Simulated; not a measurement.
## bixbyite In2O3: the defect Ti on the In site

These are PBE, PAW (plane waves to 420 eV) values and carry that method's errors. Cell: 80 sites, 1×1×1 repeats of a cell of 80 atoms; final energies on a 2×2×2 Γ-centred mesh. Site at the start: the In(2) site. Finite-size correction: monopole term and site-potential alignment. Dielectric constants: PBE linear response of the host. Host gap at this level: 0.94 eV. These values are not converged in cell size to better than tenths of an eV. Levels are measured in PBE's own, too narrow, gap. Spin–orbit coupling is left out, which matters little for these band edges (O 2p and In 5s), and no Hubbard U is applied to the Ti 3d shell. Each state is the lowest found from its start.

Formation energies E_f are given with the Fermi level at the valence-band maximum. Chemical conditions: In-rich (Δμ(In) = 0.00 eV, Δμ(Ti) = -3.96 eV, bounded by anatase TiO2; only phases computed here count, gases as isolated molecules at 0 K); O-rich (Δμ(In) = -3.89 eV, Δμ(Ti) = -9.15 eV, bounded by anatase TiO2; only phases computed here count, gases as isolated molecules at 0 K). Reference phases: In: tetragonal indium, Ti: hcp Ti.

Charges with a result: +2, +1, 0, −1. Others weren't obtained, and one of them could lie lower, also by skipping a charge.

| charge | moment (μB) | point group | largest move off a lattice site (Å) | image correction with alignment (eV) | E_f, In-rich (eV) | E_f, O-rich (eV) | above the lowest spin state (eV) |
|---|---|---|---|---|---|---|---|
| +2† | fractional | – | 0.21 | 0.30 | – | – | 0.00 |
| +1 | not spin-polarised | C3i | 0.21 | 0.10 | -1.40 | -0.10 | 0.00 |
| 0* | quenched | C3i | 0.21 | – | – | – | 0.00 |
| −1* | fractional | – | 0.20 | – | – | – | 0.00 |
| −1* | not spin-polarised | C3i | 0.21 | – | – | – | 0.00 |

* At this level the carrier isn't localised at the defect: at charge 0 electrons occupy the conduction band; at charge −1 electrons occupy the conduction band. Such a state is shallow or no state of the defect, and this cell gives it no level.

† Not settled in this cell, so no level is given: charge +2: fractional moment, a level filled in part, carriers not clearly localised, level within 0.1 eV of a band edge or past it.

Point groups are those of the whole cell at tolerances of 0.03 and 0.1 Å ("near" where only the looser one holds); none is given for unsettled states.

Starting moments that weren't kept: charge 0 began with 1 μB and ended with 0.0; charge −1 began with 2 μB and ended with 0.2.

Flagged in the runs: a doubtful potential alignment, a host whose relaxation on this sampling wasn't shown to rest, host ions not shown at rest.

All states together cost around 5 core-hours (rough).
